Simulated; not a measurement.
Response to strain in MgSe

The reference is MgSe in the rock salt structure (space group Fm-3m, No. 225; a = 5.472 Å). Axes: x, y, z lie along the cube axes.

Strains are applied to the cell and any free atomic positions relax; under biaxial strain the out-of-plane vector relaxes too.

Level of theory: r2SCAN/PAW, no spin-orbit coupling.

Candidates:
(a) biaxial strain −2.08 %, plane normal [111], relaxed out of plane
(b) biaxial strain −0.83 %, plane normal [111], relaxed out of plane
(c) biaxial strain −1.67 %, plane normal [111], relaxed out of plane

Notes on the quantities. energy relative to the base: free energy F.

Task: Order them by energy relative to the base, lowest first.

Result: (b) biaxial strain −0.83 %, plane normal [111], relaxed out of plane (+1.3 meV/atom), (c) biaxial strain −1.67 %, plane normal [111], relaxed out of plane (+5.4 meV/atom), (a) biaxial strain −2.08 %, plane normal [111], relaxed out of plane (+8.5 meV/atom)

Whether these cells are dynamically stable was not tested.
